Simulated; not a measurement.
**A computed series for Fe2As: response to strain**

The parent structure is Fe$_{2}$As (space group P4/nmm, No. 129; a = 3.570 Å, c = 5.765 Å; computed as a ferromagnet). Axes: x, y, z lie along a, b, c of the conventional cell.

Strains are applied to the cell and any free atomic positions relax; under biaxial strain the out-of-plane vector relaxes too; under stress the whole cell relaxes.

Computed with Kohn–Sham DFT with the PBEsol functional, run with PAW and 420 eV plane waves, no spin-orbit coupling.

Notes on the quantities. pressure: mean of the normal stresses, compression positive.

```csv
variant,volume per atom,pressure,largest site moment
base,12.25 Å³,0.0 GPa,2.15 μB
"biaxial strain +1.05 %, plane normal [001], relaxed out of plane",12.40 Å³,-1.0 GPa,2.27 μB
"biaxial strain +4.26 %, plane normal [001], relaxed out of plane",12.88 Å³,-4.5 GPa,2.49 μB
isotropic strain −2.99 %,11.18 Å³,18.6 GPa,1.57 μB
"uniaxial stress, 3 GPa compression along z",12.27 Å³,–,2.24 μB
```

The magnetic state is the one reached from parallel starting moments. Real Fe2As is antiferromagnetic, with a magnetic cell doubled along c that this six-atom cell can't hold, so the values describe a hypothetical ferromagnetic state. Without a gap, meshes like the base's 13×13×8 leave anisotropic stresses uncertain by several tenths of a GPa, and small strain energies with them. Stability under load was not tested beyond the relaxation.
